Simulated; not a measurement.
# ScGeCN (model structure, started from the AlSiCN type, P3m1, No. 156, 4 atoms in the cell): band gap by level of theory

No measured value is used here.

```json
[
 {"level (code)": "LDA", "value (eV)": "2.16 (indirect)", "cell (Å³/atom)": "12.73"},
 {"level (code)": "PBE+SOC", "value (eV)": "2.27 (indirect)", "cell (Å³/atom)": "13.07"},
 {"level (code)": "PBEsol+SOC", "value (eV)": "2.19 (indirect)", "cell (Å³/atom)": "13.07"},
 {"level (code)": "r²SCAN+SOC", "value (eV)": "2.64 (indirect)", "cell (Å³/atom)": "13.07"},
 {"level (code)": "dielectric-dependent PBEsol hybrid", "value (eV)": "3.07 (indirect)", "cell (Å³/atom)": "13.07"},
 {"level (code)": "HSE06+SOC", "value (eV)": "[?]", "cell (Å³/atom)": "13.07"},
 {"level (code)": "PBE0", "value (eV)": "[?]", "cell (Å³/atom)": "13.07"}
]
```

**Question.** What belongs in the gaps?

**Answer.** 
- HSE06+SOC, value (eV): 3.36 (indirect)
- PBE0, value (eV): 4.08 (indirect)

Computed values are for a static lattice. Spin–orbit coupling is included only where a level's name says +SOC; with heavier elements it mostly lowers gaps and can invert bands.  The dielectric-dependent PBEsol hybrid took an exact-exchange fraction of 0.122 (1/ε∞ as computed). Values are at the PBEsol cell; LDA at the level's own equilibrium cell. Cutoffs and k meshes differ between the levels. The program's density-functional and Hartree–Fock values are scalar-relativistic unless marked +SOC, with PAW data made under PBE.

A model structure was made by putting elements into a prototype or built by hand; it is no filed structure, need not be a known phase, and can be a saddle point held by its symmetry.
